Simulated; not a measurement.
Co on the (0001) surface of wurtzite GaN (2x2 with 3 H on 4 top atoms; a constructed slab, bottom: 3 H on 4 bottom sites), one in a cell of 36 Å², energies for each. Energies are against an atom of hcp Co, ferromagnetic, without zero-point or thermal terms; each row is named by its start (#2, #3: further inequivalent places of a kind). No converged result for: 1 more start.

Host crystal: wurtzite GaN, with a band gap (PBE, scalar-relativistic without spin-orbit coupling).

All values below come from PBE (plane waves to 420 eV, PAW).

Set-up: 47 atoms, 13.8 Å thick at the start with caps and adatoms under the adsorbate (thin: gaps and levels are the slab's own); mesh 4x4x1; 0.01 eV smearing; dipole correction on; 23 atoms held, the rest relaxed; each run with such symmetry as its start has; spin-polarised, no spin-orbit, no U, no dispersion correction.

A negative adsorption energy means that the adsorbate is more stable on the surface than in its reference. Starts that drift may end in the same place. Heights count from the host atoms within 0.3 Å of the top one. Moments of ungapped slabs depend on the mesh.

| starting site | E_ads (eV) | height (Å) | nearest host atom (Å) | bonded to | change of the vacuum step (eV) | lateral drift (Å) | moment (μB) |
|---|---|---|---|---|---|---|---|
| top H #2 | 2.28 | 0.00 | H 1.59 | 3 Ga + 3 H | -0.74 | 1.8 | 1.1 |
| hollow H-H-H | 2.22 | 0.19 | H 1.65 | 3 Ga + 3 H | -1.27 | 0.0 | 1.0 |
| hollow beside H | ? | 0.01 | H 1.68 | 3 Ga + 2 H | ? | 0.9 | 3.0 |
| bridge H-H (span 3.2 Å) | 2.22 | 0.18 | H 1.65 | 3 Ga + 3 H | -1.27 | 0.9 | 1.0 |

**Question.** Some entries are withheld; supply them.

**Answer.** 
- hollow beside H, E_ads (eV): 2.18
- hollow beside H, change of the vacuum step (eV): -1.02
